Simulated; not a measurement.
Given:

```yaml
crystal:
  lattice:
    - [0.05329, 3.09702, 3.09702]
    - [3.09702, 0.05329, 3.09702]
    - [3.09702, 3.09702, 0.05329]
  atoms:
    - { symbol: Ga, position: [0.99882, 0.99882, 0.99882] }
    - { symbol: Sb, position: [0.75118, 0.75118, 0.75118] }
```

Method: PBEsol, rigid bands (plane waves, PAW, scalar-relativistic). Condition of this run: uniaxial stress along [111] of -2 GPa (compression positive) (the target of the relaxation). Geometry: cell and atoms relaxed with PBEsol, then loaded as said.

Is this a good metal at this level?

No. No gap shows, but r2SCAN opens one on the same cell, so the missing gap may be the functional's error (that test had no spin-orbit coupling). N(E_F) = 0.0021 states/eV a cell at 300 K and the Drude plasma energy along each Cartesian axis is 0.165 eV, far under that of a simple or noble metal.

Spin-orbit coupling is left out; it can open or close a small gap.
